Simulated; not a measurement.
# A computed series for Ag: response to strain

Consider Ag in the fcc (Cu type) structure (space group Fm-3m, No. 225; a = 4.104 Å; relaxed with 0.1 eV smearing). Axes: x, y, z lie along the cube axes.

Strains are applied to the cell and any free atomic positions relax; under biaxial strain the out-of-plane vector relaxes too.

All numbers come from r2SCAN/PAW, without spin-orbit coupling.

Notes on the quantities. in-plane stress: mean in-plane stress (compression positive).

| variant | shortest interatomic distance | in-plane stress | ratio −ε⊥/ε∥ |
|---|---|---|---|
| base | 2.902 Å | – | – |
| biaxial strain +0.50 %, plane normal [001], relaxed out of plane | [?] | [?] | – |
| biaxial strain +1.00 %, plane normal [001], relaxed out of plane | 2.895 Å | -0.7 GPa | 1.50 |
| biaxial strain +1.50 %, plane normal [001], relaxed out of plane | 2.891 Å | -0.9 GPa | 1.52 |
| biaxial strain +2.00 %, plane normal [001], relaxed out of plane | [?] | [?] | 1.53 |
| biaxial strain +2.50 %, plane normal [001], relaxed out of plane | 2.884 Å | -1.4 GPa | 1.53 |
| biaxial strain +3.00 %, plane normal [001], relaxed out of plane | 2.881 Å | -1.5 GPa | 1.54 |

Problem. Complete the table.

Solution. 
- biaxial strain +0.50 %, plane normal [001], relaxed out of plane, shortest interatomic distance: 2.899 Å
- biaxial strain +0.50 %, plane normal [001], relaxed out of plane, in-plane stress: -0.4 GPa
- biaxial strain +2.00 %, plane normal [001], relaxed out of plane, shortest interatomic distance: 2.888 Å
- biaxial strain +2.00 %, plane normal [001], relaxed out of plane, in-plane stress: -1.2 GPa

Whether these cells are dynamically stable was not tested.
